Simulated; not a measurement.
Start from PbTe in the rock salt structure (space group Fm-3m, No. 225; a = 6.570 Å). Axes: x, y, z lie along the cube axes.

Structures relaxed with PBE (plane waves to 420 eV, PAW, without spin-orbit coupling).

Base:

Simulated powder pattern, Cu Kα1, λ = 1.54056 Å (kinematic, ideal powder, no thermal factors, no anomalous dispersion; the 10 strongest lines at most, above 2 %, up to 2θ = 90°):

```
2θ (°)  I/Imax (%)    hkl
------  ----------  -----
23.43           11  (111)
27.12          100  (200)
38.74           79  (220)
45.77          6.5  (311)
47.93           29  (222)
55.94           14  (400)
63.25           38  (420)
70.11           28  (422)
83.10          9.1  (440)
89.41           20  (600)
```

One thing is altered: biaxial strain +4.36 %, plane normal [110], relaxed out of plane (Cartesian); in-plane vectors clamped, the third vector and the atoms free.

Q: How do the reflections move or split?

A: 
Simulated powder pattern, Cu Kα1, λ = 1.54056 Å (kinematic, ideal powder, no thermal factors, no anomalous dispersion; the 10 strongest lines at most, above 2 %, up to 2θ = 90°):

| 2θ (°) | I/Imax (%) | hkl |
|---|---|---|
| 25.97 | 55 | (002) |
| 26.96 | 100 | (110) |
| 37.06 | 22 | (020) |
| 37.78 | 83 | (112) |
| 39.89 | 18 | (200) |
| 45.81 | 24 | (022) |
| 48.21 | 21 | (202) |
| 60.83 | 31 | (114) |
| 62.33 | 20 | (222) |
| 67.27 | 16 | (132) |

The indices refer to each structure's own conventional cell; one index is shown for lines that coincide. The space group is now Immm (No. 71).

A biaxial case was relaxed in a doubled cell and then solved in the primitive one. Whether these cells are dynamically stable was not tested.

The program is a quantum-chemistry and plane-wave code.
